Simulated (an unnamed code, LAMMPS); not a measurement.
Si well of 8 atomic layers along [001] in random Si0.7Ge0.3, interfaces one step of a layer

Cell 16.67 × 16.67 × 44.14 Å, Si448Ge128, 576 atoms. Prepared with Tersoff's 1989 multicomponent potential (SiCGe.tersoff) (LAMMPS): minimisation of the atoms' positions in this fixed cell, which the potential finds stretched (pressure -3.0 GPa).

That structure was relaxed on in the same fixed cell with PBE, support functions at accuracy medium on the grid of 370 eV (unnamed code). Basis: localised support functions (accuracy medium) on a full density matrix. k-points: zone centre alone; occupations: Fermi-Dirac, 0.010 eV; spin polarisation not allowed. Spin-orbit coupling is left out.

Task: What does DFT change in the classical atomic positions at fixed cell?

Result: The energy falls by 0.3 meV an atom over 3 steps; atoms move by 0.012 Å root mean square, 0.03 Å at most.
| quantity | classical minimum | after DFT steps |
|---|---|---|
| 4-fold atoms (%) | 100.0 | 100.0 |
| spread of bond angles (°) | 0.9 | 1.1 |
